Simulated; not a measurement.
# Effect of holes 1.0×10^22 cm⁻³ on InP

Start from InP in the zinc blende structure (space group F-43m, No. 216; a = 5.960 Å).

Now apply this change: hole doping at 1.0×10^22 cm⁻³ (0.529 per cell), with a uniform compensating background at fixed cell and a 300 K Fermi–Dirac width.

Computed with PBE, PAW, 420 eV (no spin-orbit coupling). Settings: 22×22×22 k-points, 0.0259 eV Fermi–Dirac smearing.

| quantity | base | changed | shift |
|---|---|---|---|
| gap between the host's bands | 0.44 eV | 0.64 eV | +0.19 eV |
| gap character | direct at Γ | direct at Γ | – |
| valley order (the lowest conduction-band minima on the path, energy above the VBM, named in the base's zone) | Γ 0.44 eV; L along ⟨111⟩ 1.38 eV; X along ⟨100⟩ 1.85 eV | Γ 0.64 eV; L along ⟨111⟩ 1.65 eV | – |
| Fermi level relative to the doped band's edge (positive inside the band; to 0.05 eV) | – | +0.80 eV | – |

Carriers are added with a uniform compensating background; total energy and stress of such cells depend on the potential's zero and are not compared. Each relaxation kept the symmetry of its starting cell; stability was not tested.
